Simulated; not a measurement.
Start of a relaxation of (GaSb)4/(InAs)5 zinc blende (111) superlattice on GaSb:

```xyz
18
Lattice="4.3949 0.0000 0.0000 -2.1974 3.8061 0.0000 0.0000 0.0000 32.1341" Properties=species:S:1:pos:R:3 pbc="T T T"
Ga     0.0000     0.0000     0.0000
Sb     0.0000     0.0000     2.6901
Ga     0.0000     2.5374     3.5868
Sb     0.0000     2.5374     6.2769
Ga     2.1974     1.2687     7.1736
Sb     2.1974     1.2687     9.8637
Ga     0.0000     0.0000    10.7604
Sb     0.0000     0.0000    13.4505
In     0.0000     2.5374    14.3435
As     0.0000     2.5374    17.0115
In     2.1974     1.2687    17.9009
As     2.1974     1.2687    20.5689
In     0.0000     0.0000    21.4583
As     0.0000     0.0000    24.1263
In     0.0000     2.5374    25.0157
As     0.0000     2.5374    27.6837
In     2.1974     1.2687    28.5730
As     2.1974     1.2687    31.2411
```

Level of theory: PBE (plane waves to 420 eV, PAW). Spin–orbit coupling is left out. Its k-point mesh 9×9×1, Fermi–Dirac width 0.01 eV.

Held fixed: cell quantities a, b, angles; free forces relaxed under 0.02 eV/Å.

Q: What does it relax into, and how much energy is released?

A: The energy falls by 0.198 eV, and the end has space group P3m1, which the start had and the run cannot lower.

```xyz
18
Lattice="4.3949 0.0000 0.0000 -2.1974 3.8061 0.0000 0.0000 0.0000 32.2225" Properties=species:S:1:pos:R:3 pbc="T T T"
Ga     0.0000     0.0000    -0.1009
Sb     0.0000     0.0000     2.6034
Ga     0.0000     2.5374     3.4905
Sb     0.0000     2.5374     6.1840
Ga     2.1974     1.2687     7.0787
Sb     2.1974     1.2687     9.7715
Ga     0.0000     0.0000    10.6678
Sb     0.0000     0.0000    13.3463
In     0.0000     2.5374    14.4954
As     0.0000     2.5374    17.1556
In     2.1974     1.2687    18.0446
As     2.1974     1.2687    20.7191
In     0.0000     0.0000    21.6070
As     0.0000     0.0000    24.2817
In     0.0000     2.5374    25.1671
As     0.0000     2.5374    27.8424
In     2.1974     1.2687    28.7275
As     2.1974     1.2687    31.4179
```
